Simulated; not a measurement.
**SnS2: response to strain**

Consider SnS2 in the CdI2 type structure (space group P-3m1, No. 164; layered, stacked along the Cartesian z axis).

```
SnS2
1.0
    3.62596     0.00000     0.00000
   -1.81298     3.14018     0.00000
    0.00000     0.00000     5.57353
Sn S
1 2
Direct
  0.00000   0.00000   0.00000
  0.33333   0.66667   0.26441
  0.66667   0.33333   0.73559
```

Cartesian axes are those of the cell as printed.

Strains are applied to the cell and any free atomic positions relax; under biaxial strain the out-of-plane vector relaxes too.

Computed with PBEsol-D3(BJ) (PAW, without spin-orbit coupling), earlier PAW set.

Notes on the quantities. electron mass: principal values.

```csv
case,smallest direct gap,band gap,electron mass
base,1.58 eV,0.96 eV,"0.22, 0.31, 0.74 mₑ (off the special points)"
"biaxial strain −4.92 %, plane normal [001], relaxed out of plane",1.81 eV,1.05 eV,"0.20, 0.31, 0.63 mₑ (off the special points)"
"biaxial strain −4.91 %, plane normal [001], relaxed out of plane",1.81 eV,1.06 eV,"0.20, 0.31, 0.63 mₑ (off the special points)"
"biaxial strain −2.67 %, plane normal [001], relaxed out of plane",1.89 eV,1.19 eV,"0.21, 0.32, 0.67 mₑ (off the special points)"
"biaxial strain +0.57 %, plane normal [001], relaxed out of plane",(withheld),(withheld),"0.22, 0.30, 0.76 mₑ (off the special points)"
"biaxial strain +1.06 %, plane normal [001], relaxed out of plane",1.29 eV,0.86 eV,"0.22, 0.30, 0.79 mₑ (off the special points)"
isotropic strain −0.67 %,1.67 eV,0.94 eV,"0.21, 0.28, 0.73 mₑ (off the special points)"
isotropic strain +0.35 %,1.53 eV,0.97 eV,"0.22, 0.32, 0.74 mₑ (off the special points)"
uniaxial strain ε_zz = +3.53 %,1.81 eV,1.18 eV,"0.22, 0.42, 0.71 mₑ (off the special points)"
```

Complete the table.


- biaxial strain +0.57 %, plane normal [001], relaxed out of plane, smallest direct gap: 1.42 eV
- biaxial strain +0.57 %, plane normal [001], relaxed out of plane, band gap: 0.91 eV

Band edges are the extreme levels found on an 11×11×6 k-mesh and along high-symmetry lines. The conduction-band minimum lies off the special points and is located only to the mesh spacing, so the true band gaps can be somewhat smaller. Effective masses are curvatures at the sampled edge, from finite differences of ±0.01 Å⁻¹. Stability against distortions was not tested.
